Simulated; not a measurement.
Base system: a 12-atom supercell of MoSe₂ in the 2H-MoS2 type structure (space group P6_3/mmc, No. 194; a = 3.2770 Å, c = 12.7310 Å; layered, stacked along the Cartesian z axis) at its relaxed geometry.

(Cell as relaxed with PBE-D3(BJ).)

Levels (PAW, earlier PAW set): PBE-D3(BJ) (420 eV, scalar-relativistic without spin-orbit coupling); r2SCAN+rVV10 (500 eV, no SOC).

Each level relaxes its own structure.

Modification: a neutral Ir on a Se site, atoms relaxed at fixed cell, starting from a slightly rattled geometry.

| quantity | PBE-D3(BJ) | r2SCAN+rVV10 |
|---|---|---|
| largest displacement of a host atom from its site in the perfect cell | 0.19 Å | 0.20 Å |
| pressure | -2.2 GPa | -1.2 GPa |
| shift of the substituted atom off its lattice site | 0.31 Å | 0.19 Å |

PBE-D3(BJ)'s pressure lies 0.94 GPa below r2SCAN+rVV10's; PBE-D3(BJ)'s shift of the substituted atom off its lattice site lies 0.12 Å above r2SCAN+rVV10's. Neither level is exact; r2SCAN+rVV10 is the comparison here, not a measurement.

Other magnetic orders, which the real material may have, were not ruled out. The cell is small, so the values are those of an ordered compound at a high defect concentration; dilute-limit values will differ. A case with no gap was solved on a k-mesh chosen for an insulator, which is coarse for it.
